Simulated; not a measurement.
A bare MgO wire along [100], square section, 50 atoms a period, stretched and compressed along its axis from its relaxed period of 4.090 Å, atoms relaxed at each length.

Computed with PBE (plane waves to 420 eV, PAW). Mesh 1×1×8. No spin polarisation. Periodic along z alone, with about 11 Å of vacuum beside it. An idealised model, cut from the bulk lattice. It keeps the symmetry and period of its start, so it need not be a minimum against all distortions. Buckling under compression is shut out by symmetry and the short period. Energies are free energies at a Fermi–Dirac width of 0.02 eV, from the unstrained cell.

| strain (%) | energy (meV a period) | axial force (nN) | PBE gap (eV) |
|---|---|---|---|
| -3.0 | [?] | [?] | [?] |
| -1.5 | [?] | [?] | [?] |
| 0.0 | 0 | 0.00 | 3.53 |
| +1.5 | +106 | +5.29 | 3.52 |
| +3.0 | +395 | +9.63 | 3.46 |
| +6.0 | +1400 | +16.10 | 3.33 |

Q: What belongs in the gaps?

A: 
- -1.5, energy (meV a period): +119
- -1.5, axial force (nN): -6.39
- -1.5, PBE gap (eV): 3.54
- -3.0, energy (meV a period): +508
- -3.0, axial force (nN): -14.09
- -3.0, PBE gap (eV): 3.54
